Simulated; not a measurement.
A self-consistent single point of CuRu₃ (I4/mmm, 4 atoms in the cell) with the unnamed code

Method: PBEsol, PAW files made with PBE (plane waves; the unnamed code).

The input file:

Unnamed-code input:
```yaml
crystal:
  lattice:
    - [-1.869205, 1.869205, 3.946280]
    - [1.869205, -1.869205, 3.946280]
    - [1.869205, 1.869205, -3.946280]
  atoms:
    - { symbol: Cu, position: [0.000000, 0.000000, 0.000000] }
    - { symbol: Ru, position: [0.750000, 0.250000, 0.500000] }
    - { symbol: Ru, position: [0.250000, 0.750000, 0.500000] }
    - { symbol: Ru, position: [0.500000, 0.500000, 0.000000] }
kpoints:
  mp_grid:
    grid: [8, 8, 8]
hamiltonian:
  xc: pbesol
  pseudopotentials:
    paw: { folder: ./paw }
    kind: paw
scf:
  occupations:
    method: gaussian
    width: 0.1
output:
  forces: true
  eigenvalues: true
  stress: true
```

Log, with long lists cut:

```
WARN basis.ecutwfc = 420 eV, the default
WARN dft: RAYON_NUM_THREADS=1 ignored (pool sized by the plan → 1); use --threads N
Pseudopotentials: kind: paw
Pseudopotential: Cu, paw, valence charge 19
Pseudopotential: Ru, paw, valence charge 16
Crystal: 4 atoms, lattice volume = 55.152 Å³
Basis set: ecut = 420 eV, 1065 PW (Γ), exchange–correlation on 64×64×64 points (8 copies of the dense FFT grid, shifted against one another)
Bands: 41, of which v1, the nominal top of the filled ones, is band 34 counted from 1 (33 counted from 0)
Symmetry: 16 space group operations
Space group: I4/mmm (ITA 139), of the structure as read, at distance tolerance 3.8e-5 Å
k-points: 59 of 512
PAW frozen core: Cu, regenerated for the run's functional, and the local potential with it
PAW frozen core: Ru, regenerated for the run's functional, and the local potential with it
Initial density: superposition of atomic densities (chi_scale 0.1, normalization cell, long waves kept (reshape's long-wave potential 0.00 eV rms))
Initial wavefunctions: pseudopotential atomic-orbital guess
Eigensolver: davidson
Functional: x = pbesol(κ = 0.804, μ = 0.12345679012345678), c = pbesol(β = 0.046)
SCF iter   1: F=—  HF=-24040.005162 eV  |F-HF|=—  |Δ(HF+E_count)|=         —  Δρ=1.38e-1  dr2=1.01e1  ethr=3.10e-3  ⟨swp⟩=4.9  Hψ=7667  notcnv=0
all-band conjugate gradients solve this SCF's bands
preconditioner: auto → Kerker (q_TF=auto, 2.818 Å⁻¹)
SCF iter   2: F=—  HF=-24037.744088 eV  |F-HF|=—  |Δ(HF+E_count)|=    2.26e0  Δρ=6.22e-2  dr2=2.37e0  ethr=3.10e-3  ⟨swp⟩=2.1  Hψ=4502  notcnv=0  defer=81
SCF iter   3: F=—  HF=-24037.149510 eV  |F-HF|=—  |Δ(HF+E_count)|=   5.95e-1  Δρ=4.04e-2  dr2=5.90e-1  ethr=3.10e-3  ⟨swp⟩=2.0  Hψ=3754  notcnv=0  defer=81
SCF iter   4: F=—  HF=-24037.077049 eV  |F-HF|=—  |Δ(HF+E_count)|=   7.25e-2  Δρ=6.45e-3  dr2=1.10e-2  ethr=8.81e-4  ⟨swp⟩=2.0  Hψ=3774  notcnv=0  defer=83
SCF iter   5: F=—  HF=-24037.081445 eV  |F-HF|=—  |Δ(HF+E_count)|=   4.40e-3  Δρ=1.97e-3  dr2=1.41e-3  ethr=1.64e-5  ⟨swp⟩=2.5  Hψ=4629  notcnv=0  defer=83
SCF iter   6: F=—  HF=-24037.081534 eV  |F-HF|=—  |Δ(HF+E_count)|=   8.92e-5  Δρ=1.32e-3  dr2=8.31e-4  ethr=2.11e-6  ⟨swp⟩=2.0  Hψ=4280  notcnv=0  defer=83
SCF iter   7: F=—  HF=-24037.081385 eV  |F-HF|=—  |Δ(HF+E_count)|=   1.49e-4  Δρ=5.21e-4  dr2=1.44e-4  ethr=1.24e-6  ⟨swp⟩=2.0  Hψ=2596  notcnv=0  defer=83
SCF iter   8: F=—  HF=-24037.081349 eV  |F-HF|=—  |Δ(HF+E_count)|=   3.61e-5  Δρ=8.63e-5  dr2=4.19e-6  ethr=2.15e-7  ⟨swp⟩=2.0  Hψ=2991  notcnv=0  defer=83
SCF iter   9: F=—  HF=-24037.081348 eV  |F-HF|=—  |Δ(HF+E_count)|=   4.94e-7  Δρ=1.05e-5  dr2=6.95e-8  ethr=1.49e-10  ⟨swp⟩=8.9  Hψ=10449  notcnv=0
SCF iter  10: F=-24037.081348 eV  HF=-24037.081348 eV  |F-HF|=1.47e-9  |Δ(HF+E_count)|=   1.38e-8  Δρ=2.46e-6  dr2=2.86e-9  ethr=1.04e-10  ⟨swp⟩=2.2  Hψ=7725  notcnv=0
SCF 1 converged in 10 iterations: F = -24037.081348 eV  dr2 = 2.86e-9
SCF converged after 10 iterations
Free energy (F): -24037.081348 eV
Harris-Foulkes:  -24037.081348 eV  (|F-HF|=1.47e-9)
Internal energy: -24037.055141 eV  (E = F + TS)
E sigma→0 (E₀):  -24037.068245 eV
Entropy (-TS):   -0.026207 eV (-6.552 meV/atom)
Fermi energy:    20.249214 eV
--- Per-component energies (eV) ---
  E_band       = -593.429189
  E_kinetic    = 1635.463362
  E_local      = -8713.651859  (includes V_loc(G=0)·N_el)
  E_nonlocal   = 2132.212346
  E_hartree    = 3337.111523
  E_xc         = -573.405978
  E_vxc        = -729.166177  (∫ρ·V_xc dr)
  E_paw        = -12094.903644  (= ΣΔE_a)
  E_vpaw       = -1592.510628  (= ΣTr[D̂ρ^β])
  E_aug_tail   = 0.002766  (compensation charges beyond the density's cutoff)
  E_ewald      = -9760.849751
  E_core_change = 0.966093  (= ΣΔE_core)
  E_smearing   = -0.026207  (= −TS)
  E_closure    = 0.000000  (closes the sum)
  Σ components = -24037.081348   (vs F -24037.081348, Δ=0.00e0)
--- Forces (eV/Å), atoms counted from 1 ---
  atom   1  Cu    -0.00000000     0.00000000     0.00000000
   [... zero for the other atoms too ...]
  max |Σ_I F_I| component: 3.47e-18 eV/Å
--- Stress (GPa, compression-positive) ---
      -15.576364       0.000000       0.000000
        0.000000     -15.576364       0.000000
        0.000000       0.000000     -15.633460
  P = ⅓ Tr σ = -15.5954 GPa (-155.954 kbar)
  The stress holds the Pulay correction. Without it, at fixed plane waves, as pw.x and ABINIT print it: P = -15.7747 GPa
--- Band table (eV; the first three rows and the last of 59) ---
  k-point 0: bands = ["-92.2149", "-52.4780", "-52.3309", "-52.2816", "-49.7364", "-49.7364", "-49.7039", "-22.7622", "-22.6704", "-22.6704", "-22.3776", "-22.3776", "-22.2485", "-22.0966", "-22.0591", "-22.0591", "12.1876", "14.5879", "15.1055", [...]
  k-point 1: bands = ["-92.2149", "-52.4665", "-52.3321", "-52.2920", "-49.7365", "-49.7363", "-49.7039", "-22.7924", "-22.6309", "-22.5813", "-22.4287", "-22.3898", "-22.2088", "-22.1472", "-22.1076", "-22.0505", "12.6006", "14.8578", "15.3730", [...]
  k-point 2: bands = ["-92.2149", "-52.4373", "-52.3361", "-52.3168", "-49.7366", "-49.7362", "-49.7039", "-22.8469", "-22.5432", "-22.5109", "-22.4752", "-22.3628", "-22.2993", "-22.1481", "-22.1448", "-22.0357", "13.6928", "15.2600", "15.6366", [...]
  k-point 58: bands = ["-92.2149", "-52.4240", "-52.3861", "-52.2819", "-49.7365", "-49.7365", "-49.7033", "-22.7463", "-22.7463", "-22.4846", "-22.3898", "-22.2552", "-22.2552", "-22.2408", "-22.1026", "-22.1026", "13.9238", "14.5753", "14.8100", [...]
```

The run converged in 10 iterations.

The starting cell comes from a database of computed structures (which also holds hypothetical and non-ambient phases and stackings), without a prior relaxation at this level. Its lattice was rescaled by a random factor within 2.5 % of one. Spin polarisation is off. With a pressure of about -16 GPa the cell is away from its equilibrium volume at this level. The unnamed code's pressure includes its estimate of the finite-basis (Pulay) stress.
